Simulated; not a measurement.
Consider NiAgO$_{2}$ (space group P6_3/mmc, No. 194; a = 2.902 Å, c = 12.174 Å; ferromagnetic; a cell from a computed database, its experimental status unchecked). Axes: x lies along a and z along c of the hexagonal cell.

Computed with PBEsol, PAW, 420 eV (spin-orbit coupling left out).

Strains are applied to the cell and any free atomic positions relax.

One change was made to it. Results:

```json
[
 {"quantity": "pressure (mean of the normal stresses, compression positive)", "base": "0.0 GPa", "after": "2.0 GPa"},
 {"quantity": "energy relative to the base (free energy F)", "base": "0 meV/atom", "after": "+2.4 meV/atom"},
 {"quantity": "shortest interatomic distance", "base": "1.932 Å", "after": "1.899 Å"},
 {"quantity": "magnetic state", "base": "ferromagnetic", "after": "antiferromagnetic (moments cancel)"},
 {"quantity": "largest site moment", "base": "0.59 μB", "after": "0.64 μB"}
]
```

Question: Name the change that was made.
(A) strain tensor (xx, yy, zz, yz, xz, xy) = (+0.76, −1.97, −0.05, +0.68, −1.75, −0.48) %
(B) uniaxial strain ε_zz = +4.10 %
(C) strain tensor (xx, yy, zz, yz, xz, xy) = (−0.30, +0.64, +1.49, +1.93, −0.12, −1.10) %
(D) strain tensor (xx, yy, zz, yz, xz, xy) = (+0.80, −0.74, −1.65, +0.00, −0.43, −1.16) %

Answer: A, strain tensor (xx, yy, zz, yz, xz, xy) = (+0.76, −1.97, −0.05, +0.68, −1.75, −0.48) %. For comparison, the energy relative to the base in the other runs: strain tensor (xx, yy, zz, yz, xz, xy) = (+0.80, −0.74, −1.65, +0.00, −0.43, −1.16) % gives +4.5 meV/atom; strain tensor (xx, yy, zz, yz, xz, xy) = (−0.30, +0.64, +1.49, +1.93, −0.12, −1.10) % gives +4.4 meV/atom; uniaxial strain ε_zz = +4.10 % gives +20 meV/atom.

The magnetic state is the one reached from the starting moments; the real material's order can differ, and small cells can't hold many antiferromagnetic ones. Without a gap, meshes like the base's 18×18×4 leave anisotropic stresses uncertain by several tenths of a GPa, and small strain energies with them. Whether these cells are dynamically stable was not tested. Seeded moments were not kept for strain tensor (xx, yy, zz, yz, xz, xy) = (+0.76, −1.97, −0.05, +0.68, −1.75, −0.48) %, strain tensor (xx, yy, zz, yz, xz, xy) = (+0.80, −0.74, −1.65, +0.00, −0.43, −1.16) % and strain tensor (xx, yy, zz, yz, xz, xy) = (−0.30, +0.64, +1.49, +1.93, −0.12, −1.10) %. No Hubbard U is applied, and correlation can decide whether such a compound is a metal.
